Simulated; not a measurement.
SrSnO3 (Pm-3m, No. 221, 5 atoms in the cell; start mp-546973; a measured phase of this formula has another space group) was calculated with r²SCAN (PAW).

Settings: plane-wave cutoff 560 eV, 8×8×8 k mesh, Fermi–Dirac smearing 0.01 eV, scalar-relativistic PAW data made under PBE.

Cell (relaxed at this level):

```cif
data_O3SnSr
_chemical_formula_sum 'Sr1 Sn1 O3'
_space_group_name_H-M_alt 'P 1'
_space_group_IT_number 1
_cell_length_a 4.05903
_cell_length_b 4.05903
_cell_length_c 4.05903
_cell_angle_alpha 90.000
_cell_angle_beta 90.000
_cell_angle_gamma 90.000
loop_
_space_group_symop_operation_xyz
  'x, y, z'
loop_
_atom_site_label
_atom_site_type_symbol
_atom_site_fract_x
_atom_site_fract_y
_atom_site_fract_z
_atom_site_occupancy
Sr1 Sr 0.50000 0.50000 0.50000 1
Sn1 Sn 0.00000 0.00000 0.00000 1
O1 O 0.50000 0.00000 0.00000 1
O2 O 0.00000 0.50000 0.00000 1
O3 O 0.00000 0.00000 0.50000 1
```

Problem. Give the computed band gap and smallest direct gap on the k points sampled.

Solution. 
band gap: 2.23 eV
smallest direct gap on the k points sampled: 3.06 eV

Spin–orbit coupling is not included.

The computed numbers hold no vibrational or temperature effects.

Computing time: around 8 core-seconds (rough).

A start named mp-… is a Materials Project structure, which need not be a measured phase.
